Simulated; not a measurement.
The reference is MgZn2 (space group P6_3/mmc, No. 194; a = 5.1353 Å, c = 8.3379 Å). Axes: x lies along a and z along c of the hexagonal cell.

Level of theory: PBEsol, PAW, 420 eV (without spin-orbit coupling).

One thing is altered: every lattice vector is shortened by 2.20 %; the atoms relax in the strained cell.

Predict the stress tensor and what it implies for the stiffness.

Stress of the strained cell less that of the base (GPa, compression positive):
```
    5.7     0.0     0.0
    0.0     5.7     0.0
    0.0     0.0     5.8
```

Then B = −ΔP/(ΔV/V₀) with ΔV/V₀ = -0.0646 gives secant stiffness values (nonlinear terms included at this strain): B (at held cell shape, above the free-shape value) ≈ 89 GPa.

As a check, the harmonic strain energy −½ V₀ Δσ:ε is 19 meV/atom; the computed energy rise is 17 meV/atom.

No phonon test of stability was made.
